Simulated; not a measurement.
**Several settings converged on La2PBr2 (P3m1, 5 atoms in the cell)**

```
CELL_PARAMETERS angstrom
      4.24820     0.00000     0.00000
     -2.12410     3.67905     0.00000
      0.00000     0.00000    10.15232
ATOMIC_POSITIONS crystal
  La 0.33333 0.66667 0.84427
  La 0.66667 0.33333 0.16066
  P  0.00000 0.00000 0.00000
  Br 0.66667 0.33333 0.65640
  Br 0.33333 0.66667 0.34360
```

Base method: PBEsol, default PAW files made with PBE (plane waves).

Base settings: basis.ecutwfc = 420 eV; kpoints.mp_grid.grid = 9 9 4; hamiltonian.xc = pbesol; hamiltonian.pseudopotentials = {kind: paw} (the program's default PAW files); scf.occupations.method = gaussian; scf.occupations.width = 0.1 eV.

The count of work is k-points × plane waves × bands × iterations; it is no time. Core times come from one kind of shared machine, to one figure; runs under 30 s give none.

**The k-point mesh at a smearing width of 0.05 eV**

In this ladder: scf.occupations.width = 0.05 eV.

The second cell is the first with its lattice scaled by 0.98.

Only quantities that move along the ladder and can be compared are tabulated.

| kpoints.mp_grid.grid | free energy less the last step's (meV/atom) | energy of the compressed cell less the first (meV/atom) | pressure (GPa) | largest difference of a force vector from the last step's (eV/Å) | count of work / last |
|---|---|---|---|---|---|
| 3 3 2 | -13.31 | 7.41 | -1.07 | 0.021 | 0.046 |
| 4 4 2 | -3.71 | 7.16 | -1.08 | 0.053 | 0.045 |
| 5 5 2 | 12.32 | 8.40 | -0.97 | 0.038 | 0.056 |
| 6 6 2 | 4.84 | 8.54 | -0.97 | 0.009 | 0.069 |
| 7 7 3 | 1.03 | 8.05 | -1.01 | 0.003 | 0.098 |
| 8 8 3 | -0.34 | 7.88 | -1.02 | 0.001 | 0.12 |
| 10 10 4 | 1.23 | 7.95 | -1.02 | 0.001 | 0.28 |
| 14 14 6 | -0.41 | 7.94 | -1.02 | 0.002 | 0.63 |
| 17 17 7 | 0.00 | 7.95 | -1.02 | 0.000 | 1.0 |

Coarsest kpoints.mp_grid.grid that holds the forces within 0.005 eV/Å of the last step, with all finer ones: 7 7 3, at 0.098 of the last step's count of work; the step before is off by 0.009 eV/Å.

Coarsest kpoints.mp_grid.grid that holds the free energy within 2 meV/atom of the last step, with all finer ones: 7 7 3, at 0.098 of the last step's count of work; the step before is off by 4.8 meV/atom.

Coarsest kpoints.mp_grid.grid that holds the energy of the compressed cell less the first within 0.5 meV/atom of the last step, with all finer ones: 7 7 3, at 0.098 of the last step's count of work; the step before is off by 0.59 meV/atom.

The energy difference between the two cells stays within 1 meV/atom of the last step's from 3 3 2 on, the total only from 14 14 6 on: much of the error is common to both cells and cancels.

**The width of Gaussian smearing**

In this ladder: kpoints.mp_grid.grid = 15 15 7.

Narrow widths need finer meshes than wide ones, so the last steps can hold mesh noise.

Only quantities that move along the ladder and can be compared are tabulated; pressure and forces are left out, as mesh noise rules them at narrow widths.

| scf.occupations.width | free energy less the last step's (meV/atom) | energy extrapolated to zero width less the last step's (meV/atom) | core time / last (rough) |
|---|---|---|---|
| 1 eV | -79.75 | -1.91 | 1 |
| 0.5 eV | -21.12 | -0.91 | 1 |
| 0.3 eV | -7.72 | -0.17 | 1 |
| 0.2 eV | -3.34 | -0.04 | 1 |
| 0.1 eV | -0.69 | -0.02 | 1 |
| 0.05 eV | 0.00 | 0.00 | 1 |

Widest scf.occupations.width that holds the free energy within 2 meV/atom of the last step, with all finer ones: 0.1 eV; the step before is off by 3.3 meV/atom.

Widest scf.occupations.width that holds the energy extrapolated to zero width within 1 meV/atom of the last step, with all finer ones: 0.5 eV; the step before is off by 1.9 meV/atom.

The extrapolation to zero width removes most of the smearing's effect on the energy.

On the base run: the starting cell comes from a database of computed structures (which also holds hypothetical and non-ambient phases and stackings), without a prior relaxation at this level. Its lattice was rescaled by up to half a per cent. One atom was moved a little off its site on purpose. The program's pressure includes its estimate of the finite-basis (Pulay) stress.

Left out of this page: 2 runs of the series outside the window shown, repeating another row's setting, or not comparable.

Keys are those of the program.
